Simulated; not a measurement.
Take TaTlO3 in the cubic perovskite structure (space group Pm-3m, No. 221; a = 4.0336 Å; a cell from a computed database, its experimental status unchecked) as the base.

It is then changed as follows: every lattice vector is stretched by 0.42 %, atoms relaxed at fixed cell.

Levels (PAW): PBEsol (420 eV, without spin-orbit coupling); r2SCAN (500 eV, no SOC).

The geometry is relaxed with PBEsol.

| Item | Result |
|---|---|
| PBEsol lowest conduction level above the VBM at special points | X 0.64 eV; Γ 0.66 eV; M 3.23 eV; R 4.44 eV |
| PBEsol width of the top valence band | 2.39 eV |
| PBEsol gap character | direct at X |

Problem. How does going to r2SCAN change the lowest conduction level above the VBM at special points, width of the top valence band and gap character?

Solution. The lowest conduction level above the VBM at special points becomes X 0.94 eV; Γ 0.97 eV; M 3.49 eV; R 4.71 eV (PBEsol: X 0.64 eV; Γ 0.66 eV; M 3.23 eV; R 4.44 eV); the width of the top valence band grows by 0.16 eV (2.39 eV → 2.55 eV); the gap character is still direct at X.

Single points use the geometry relaxed with PBEsol. Spin-orbit coupling, missing from the scalar runs, can matter with Ta and Tl. The cells carry an imposed strain or load. No phonon test of stability was made. Many cubic perovskites are stable only at high temperature; tilts and polar distortions were not tested.
